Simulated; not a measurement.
Consider this model of amorphous Si64H8 on silicon (001). Atoms 1 to 72 are the crystal's; the lateral cell is the crystal's, and c was relaxed.

```
CELL_PARAMETERS angstrom
     11.60362     0.00000     0.00000
      0.00000    11.60362     0.00000
      0.00000     0.00000    21.82820
ATOMIC_POSITIONS crystal
  Si 0.01680 0.97565 0.00917
  Si 0.01907 0.32523 0.01797
  Si 0.96152 0.65048 0.02564
  Si 0.34543 0.98681 0.00452
  Si 0.30408 0.32847 0.01997
  Si 0.30119 0.65042 0.00669
  Si 0.66852 0.99500 0.00982
  Si 0.68820 0.33543 0.00940
  Si 0.74974 0.66789 0.01446
  Si 0.01240 0.14802 0.07067
  Si 0.00511 0.48714 0.08425
  Si 0.00904 0.82102 0.07778
  Si 0.33641 0.15179 0.06855
  Si 0.33731 0.49574 0.07519
  Si 0.33788 0.82073 0.06696
  Si 0.67717 0.16389 0.06926
  Si 0.68279 0.50232 0.07022
  Si 0.68207 0.82863 0.07187
  Si 0.17366 0.15932 0.13529
  Si 0.17458 0.49696 0.14154
  Si 0.17933 0.82808 0.13578
  Si 0.50673 0.16264 0.12956
  Si 0.51111 0.50041 0.13201
  Si 0.50747 0.82025 0.12897
  Si 0.84187 0.15856 0.13293
  Si 0.83617 0.49090 0.14189
  Si 0.84161 0.83338 0.13800
  Si 0.17696 0.99532 0.19845
  Si 0.17231 0.32495 0.19823
  Si 0.17406 0.66633 0.20010
  Si 0.50608 0.99128 0.19065
  Si 0.50563 0.32992 0.19202
  Si 0.50609 0.66345 0.19700
  Si 0.83988 0.99784 0.19902
  Si 0.83706 0.32054 0.19852
  Si 0.83930 0.66532 0.19846
  Si 0.00789 0.99567 0.25909
  Si 0.00403 0.32425 0.25967
  Si 0.00494 0.66676 0.26034
  Si 0.34577 0.99739 0.25883
  Si 0.34230 0.32846 0.25710
  Si 0.34004 0.66591 0.26054
  Si 0.66807 0.99233 0.25717
  Si 0.66748 0.32500 0.25746
  Si 0.67229 0.66505 0.25987
  Si 0.00677 0.15846 0.32250
  Si 0.00166 0.49512 0.31701
  Si 0.00325 0.83327 0.32372
  Si 0.35082 0.16580 0.32198
  Si 0.33614 0.49590 0.31824
  Si 0.33546 0.83288 0.32282
  Si 0.66269 0.15890 0.31860
  Si 0.66926 0.49525 0.31805
  Si 0.66706 0.83047 0.32408
  Si 0.17954 0.16014 0.37994
  Si 0.16580 0.49713 0.37847
  Si 0.16824 0.83388 0.38789
  Si 0.51269 0.16897 0.39097
  Si 0.50202 0.50411 0.37891
  Si 0.49773 0.83510 0.38642
  Si 0.82878 0.15678 0.37831
  Si 0.83655 0.50049 0.38053
  Si 0.83621 0.83355 0.38675
  Si 0.17443 0.00487 0.45059
  Si 0.16934 0.32896 0.43725
  Si 0.16137 0.65837 0.44214
  Si 0.49648 0.99671 0.45258
  Si 0.52444 0.35102 0.44682
  Si 0.49173 0.66449 0.44498
  Si 0.82771 0.00262 0.44937
  Si 0.87949 0.32521 0.42814
  Si 0.84922 0.66294 0.44463
  Si 0.29059 0.17782 0.78052
  Si 0.18170 0.95606 0.94297
  Si 0.69503 0.99230 0.80903
  Si 0.38547 0.99241 0.78073
  Si 0.28699 0.80841 0.57810
  Si 0.33110 0.46363 0.56838
  Si 0.37277 0.24817 0.68709
  Si 0.90026 0.46971 0.86673
  Si 0.55748 0.33392 0.69596
  Si 0.99979 0.07250 0.49329
  Si 0.81371 0.86913 0.86998
  Si 0.22205 0.35095 0.64007
  Si 0.53735 0.74204 0.86061
  Si 0.95086 0.78290 0.80703
  Si 0.65398 0.80215 0.57146
  Si 0.94395 0.38168 0.70636
  Si 0.36994 0.50345 0.83259
  Si 0.66174 0.97933 0.51500
  Si 0.46989 0.79998 0.62270
  Si 0.67364 0.64558 0.50091
  Si 0.17185 0.54786 0.78072
  Si 0.16817 0.38701 0.94754
  Si 0.86248 0.34490 0.95083
  Si 0.36826 0.66076 0.90403
  Si 0.00201 0.14631 0.83203
  Si 0.75932 0.47128 0.70601
  Si 0.71430 0.70673 0.90888
  Si 0.34307 0.32788 0.49140
  Si 0.91426 0.10540 0.72815
  Si 0.63708 0.45152 0.52877
  Si 0.21797 0.35238 0.83837
  Si 0.26919 0.82902 0.77783
  Si 0.51412 0.46730 0.61661
  Si 0.11582 0.59150 0.95978
  Si 0.58389 0.13185 0.57506
  Si 0.08574 0.88048 0.74275
  Si 0.50794 0.04896 0.94965
  Si 0.49220 0.63329 0.67926
  Si 0.60491 0.64404 0.76949
  Si 0.84235 0.98659 0.95538
  Si 0.68877 0.18522 0.66194
  Si 0.33686 0.64638 0.74909
  Si 0.78489 0.17776 0.81184
  Si 0.39025 0.09313 0.61292
  Si 0.51938 0.94699 0.85723
  Si 0.99837 0.08039 0.59923
  Si 0.79665 0.70722 0.74293
  Si 0.12160 0.08253 0.74639
  Si 0.06736 0.64514 0.85830
  Si 0.88537 0.22849 0.64403
  Si 0.86768 0.16185 0.90959
  Si 0.33190 0.97555 0.51981
  Si 0.17160 0.14660 0.64219
  Si 0.31559 0.64827 0.51330
  Si 0.75334 0.38264 0.80768
  Si 0.66941 0.99287 0.70222
  Si 0.95034 0.93156 0.66830
  Si 0.47098 0.96584 0.68413
  Si 0.01001 0.28085 0.50248
  Si 0.01704 0.34191 0.80750
  Si 0.77385 0.83563 0.65817
  Si 0.21445 0.78807 0.87840
  Si 0.10583 0.49046 0.68501
  Si 0.56375 0.44607 0.79012
  H  0.85910 0.59352 0.72094
  H  0.74520 0.38860 0.54668
  H  0.57932 0.23122 0.53061
  H  0.34650 0.20978 0.51925
  H  0.17275 0.05331 0.89693
  H  0.77151 0.60454 0.87611
  H  0.58751 0.34274 0.96594
  H  0.10241 0.59329 0.64307
```

The numbers are results of PBE, scalar-relativistic without spin-orbit coupling (plane waves to 420 eV, PAW), not measurements.

The film was packed at random, melted and quenched on the CHGNet potential while the crystal's atoms were held, annealed with the faces free, and all was then relaxed with DFT. The hot cell started wider than the set density and was brought back towards it in steps. It is the lowest in DFT energy of 4 quenches. It is a model cell: composition and starting density were chosen by hand. No dispersion term was used.

Neighbours within Si-Si 2.68 Å, Si-H 1.72 Å, H-H 0.90 Å count as bonded.

Question: Which bonds join crystal and film, and how many per nm² of interface (two interfaces a cell)?

Answer: Si-Si: 29 (10.8 per nm²), Si-H: 1 (0.4 per nm²).

Question: Give the coordination and bond lengths of the film's atoms.

Answer: 
```yaml
Mean coordination of Si: 4.00 (1 with 2, 5 with 3, 51 with 4, 7 with 5)
Mean coordination of H: 1.00 (8 with 1)
Mean Si-Si bond: 2.392 Å (spread 0.063 Å)
Mean Si-H bond: 1.521 Å (spread 0.027 Å)
Bond angle at Si: mean 106.8°, spread 16.5°
```
